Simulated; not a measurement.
A periodic model of liquid or glassy (it is in mid-quench) Si24O48Ti: The frame is taken from the quench, at a set temperature of 2537 K (mean kinetic temperature of the ramp that ends there 2952 K), run with the CHGNet potential and a short-range wall. O atoms were pushed apart under 1.9 Å during the dynamics, to hinder bonds among them. The volume is set by the preparation, not predicted. It is a model cell: composition and starting density were chosen by hand, and all elements were melted together. Formal charges leave 4 electrons over. Levels lie close to the Fermi energy in this frame, and no moments were tried. The stretch lasted under a few ps.

```xyz
73
Lattice="10.3244 0.0000 0.0000 0.0000 10.3244 0.0000 0.0000 0.0000 10.3244" Properties=species:S:1:pos:R:3 pbc="T T T"
Si     6.3312     3.9547     1.3930
Si     5.4644     7.2781     5.4960
Si     7.3428     5.3436     9.6823
Si     5.1182     6.6710     3.0849
Si     8.1972     3.4625     7.2306
Si     4.6645     4.0639     3.7022
Si     0.8977     6.3696     1.3610
Si     2.6019     8.1517     4.4137
Si     1.6335     3.8020     4.3266
Si     6.9007    10.0468     0.0336
Si     8.8736     0.7255     6.1016
Si     5.6524     7.6558     0.3164
Si     8.8294     1.9259     0.9187
Si     8.0014     6.1260     6.2191
Si    10.0486     4.4203    10.2577
Si     2.3004     8.2571     9.5473
Si     2.6015     9.7228     1.8898
Si    10.2541     6.4730     3.9796
Si     0.2656     1.0861     3.2633
Si     4.7337     1.6785     0.6211
Si     6.3162     2.3357     5.4906
Si     2.0880     4.1760     7.7308
Si     4.0817     2.0334     7.8735
Si     7.4430     8.9436     7.1952
O      5.1702     2.7860     1.5479
O      4.9748     7.4778     1.8263
O      0.8844     4.5588     9.0156
O      7.0215     3.5219     6.0998
O      5.6478     2.6998     4.0548
O      2.4736     9.8122     5.3547
O      1.7975     4.4493     5.8956
O      7.9957     4.1291     8.7852
O      1.1739     5.2594     3.7878
O      5.9957     4.4508     0.0487
O     10.1365     6.9578     2.4261
O      1.1874    10.1574     2.7675
O      8.1791     0.7193     0.1695
O      3.5709     3.6718     8.3085
O      8.9445     4.9101     6.7388
O      6.0039     8.7551     6.3061
O      8.9272     9.4895     6.7968
O      2.6400     8.4093     2.8102
O      1.0269     7.1855    10.1653
O      3.1276     3.3573     3.7985
O      9.9542     0.4487     4.9044
O      7.6929     3.1755     1.6190
O      5.5561     0.2288     0.7430
O      9.7396     2.7692    10.2785
O      7.3439     0.8642     5.6323
O      1.0006     2.3586     3.9463
O      5.7339     4.8247     2.7929
O      1.8756     8.3205     7.5991
O      3.9922     7.8245     5.2330
O      8.9508     1.9230     7.3823
O      7.0790     8.4660     0.5302
O      3.9314     5.6439     3.8965
O      2.0938     9.4839     0.3265
O      8.2674     7.3995     7.2476
O      4.8691     2.0037     6.4522
O      6.4412     5.8982     5.9124
O      8.7479     5.5317     0.2196
O      8.8089     6.2619     4.7746
O      7.1354     9.7977     8.5253
O      1.1847     7.4538     4.6766
O      3.3323     0.9505     1.5434
O      6.2143     6.5971     9.5221
O      6.1142     7.5647     4.0104
O      9.2918     1.1777     2.1982
O      4.7522     1.6317     9.2728
O      2.4865     1.4493     7.5431
O      0.9478     4.8239     1.1404
O      4.2428     8.2891    10.0984
Ti     2.8383     9.5612     6.8923
```

Method: PBE, scalar-relativistic without spin-orbit coupling (plane waves to 420 eV, PAW). Sampling: the zone centre alone; Fermi-Dirac width 0.1 eV; no spin polarisation. One k-point is coarse where levels lie close to the Fermi energy, as here: forces can move by some tenths of an eV/Å on a denser mesh.

Task: What static pressure (without the ions' kinetic part) does the frame have on this sampling and cutoff?

Result: -0.17 GPa

Task: Give the DFT forces beside those of the CHGNet potential, and the mean absolute difference of the components.

Result: 
```
atom     Fx     Fy     Fz  Fx CHGNet  Fy CHGNet  Fz CHGNet
----  -----  -----  -----  ---------  ---------  ---------
Si1    0.70  -3.84   6.22       0.34      -3.40       6.10
Si2    3.98   1.95   2.56       4.49       2.24       1.85
Si3   -1.81   0.14  -0.03      -2.47      -0.49       0.02
Si4   -0.25  -3.73   3.27      -0.04      -3.84       3.44
Si5    3.04   1.22   1.42       2.86       1.21       1.43
Si6   -5.10  -2.94   2.76      -4.82      -2.61       2.48
Si7    2.19   3.62  -1.14       0.66       2.70      -1.64
Si8   -2.32   2.19   1.38      -1.77       1.76       0.96
Si9    1.88   0.87   1.74       1.70       1.01       1.47
Si10   1.89  -1.66  -3.68       1.65      -1.54      -3.77
Si11   1.99  -2.06   0.92       2.30      -2.52       1.20
Si12  -1.69   1.10  -1.50      -1.69       1.04      -1.12
Si13  -2.78   2.51   1.02      -2.98       2.20       1.12
Si14   3.13   1.54   0.56       3.22       1.48       0.84
Si15   2.93  -0.30  -1.09       2.59      -0.12      -0.97
Si16   0.05  -0.95   0.95       0.89      -0.26       1.03
Si17  -2.28   5.09  -2.65      -2.37       5.02      -2.24
Si18   2.83  -0.33   1.56       2.47      -0.58       1.94
Si19  -1.01  -2.49   3.25      -1.50      -2.80       3.24
Si20  -4.41  -7.61  -1.40      -4.00      -7.15      -1.44
Si21  -4.22  -7.10  -0.31      -3.59      -6.95       0.14
Si22  -1.16   0.20  -0.53      -1.62      -0.17      -0.63
Si23  -5.01   1.57  -1.18      -4.58       1.37      -1.10
Si24   0.62  -1.77   0.75       0.89      -1.68       0.67
O25    0.34   2.81   1.93       0.20       2.42       2.16
O26    0.46  -0.03  -3.09       0.34      -0.17      -3.24
O27   -0.14  -0.74  -1.75       0.00      -0.72      -1.97
O28    2.16   2.26   2.31       1.94       2.07       2.29
O29    0.11   0.92   0.63      -0.18       1.12       0.33
O30   -1.12  -1.55  -7.73      -1.35      -1.37      -6.73
O31    0.08  -2.02   2.67       0.27      -1.94       3.40
O32   -1.54  -1.26  -1.49      -1.52      -1.21      -1.59
O33   -3.06  -0.19  -1.20      -2.98      -0.66      -1.48
O34    0.58   3.04  -5.64       0.81       2.90      -5.41
O35   -1.35   0.31   0.17      -0.59       0.22      -0.40
O36   -0.09   2.07  -0.50      -0.02       2.38      -0.57
O37   -1.82  -1.21  -1.21      -1.80      -1.15      -1.23
O38   -0.26  -0.14  -0.96      -0.33       0.08      -1.14
O39   -0.30  -2.43   0.44      -0.29      -2.28       0.38
O40    0.87  -1.87   0.45       0.98      -2.00       0.66
O41   -0.11   3.62  -1.49      -0.12       4.40      -1.83
O42    2.74  -1.57   0.45       3.13      -1.54       0.46
O43    1.03   0.01   0.73       1.03      -0.33       1.29
O44    2.56   0.57  -0.65       2.75       0.50      -0.78
O45   -0.06   1.86  -2.14       0.00       2.11      -2.33
O46    2.07  -1.35  -0.51       2.09      -1.31      -0.55
O47    1.36   0.82   0.22       1.47       0.85       0.15
O48    1.12   1.71   0.01       1.28       2.12      -0.02
O49   -3.33   3.19  -1.57      -3.70       3.63      -1.59
O50   -1.54   0.58  -0.82      -1.46       0.77      -0.66
O51    3.49   2.36  -3.57       3.23       2.25      -3.57
O52   -0.42  -0.84   2.97      -0.42      -1.10       3.51
O53   -2.96   0.00   0.48      -3.14      -0.32       0.39
O54   -0.66   2.10  -1.71      -0.72       1.90      -1.91
O55   -0.52   1.56   0.42      -0.41       1.58       0.46
O56    2.34   1.81  -0.60       2.65       1.67      -0.54
O57   -0.31  -0.71  -0.20      -0.59      -0.88      -0.75
O58   -2.36  -1.31  -0.22      -2.71      -1.73      -0.35
O59    2.59   0.07  -0.53       2.53       0.08      -0.56
O60   -2.67   1.32  -0.01      -3.21       1.50       0.04
O61    0.52  -0.34   0.10       1.21      -0.28       0.25
O62    1.89   1.20  -2.16       1.99       1.26      -2.36
O63   -1.69   0.27   3.10      -1.98       0.22       3.31
O64   -1.29   0.00   0.39      -1.28       0.33       0.71
O65    1.15  -0.37  -0.09       1.10      -0.64       0.24
O66    1.75  -1.13  -0.59       1.82      -0.95      -0.49
O67   -0.10  -1.21  -0.83       0.03      -1.34      -0.85
O68    2.96  -0.07   3.72       3.27       0.15       3.87
O69    0.61   0.40   1.65       0.30       0.44       1.40
O70    2.96  -1.61   0.35       2.86      -1.83       0.25
O71   -2.56  -2.74  -1.08      -2.13      -1.98      -0.75
O72   -0.63  -0.34  -1.62      -1.37      -0.47      -2.35
Ti73   1.98   2.98   5.91       2.40       3.39       5.50
```
(forces in eV/Å)
Mean absolute difference 0.242 eV/Å against an r.m.s. DFT component of 2.17 eV/Å.
